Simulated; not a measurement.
# Ru, response to strain

Consider Ru in the hcp (Mg type) structure (space group P6_3/mmc, No. 194; a = 2.676 Å, c = 4.224 Å; relaxed with 0.1 eV smearing). Axes: x lies along a and z along c of the hexagonal cell.

Strains are applied to the cell and any free atomic positions relax.

Level of theory: LDA/PAW, no spin-orbit coupling.

Candidates:
(a) uniaxial strain ε_zz = +2.50 %
(b) uniaxial strain ε_zz = +1.00 %
(c) uniaxial strain ε_zz = −0.50 %

Notes on the quantities. energy relative to the base: free energy F.

Question: Order them by energy relative to the base, highest first.

Answer: (a) uniaxial strain ε_zz = +2.50 % (+18 meV/atom), (b) uniaxial strain ε_zz = +1.00 % (+2.9 meV/atom), (c) uniaxial strain ε_zz = −0.50 % (+0.8 meV/atom)

Whether these cells are dynamically stable was not tested. The final runs are not spin-polarised.
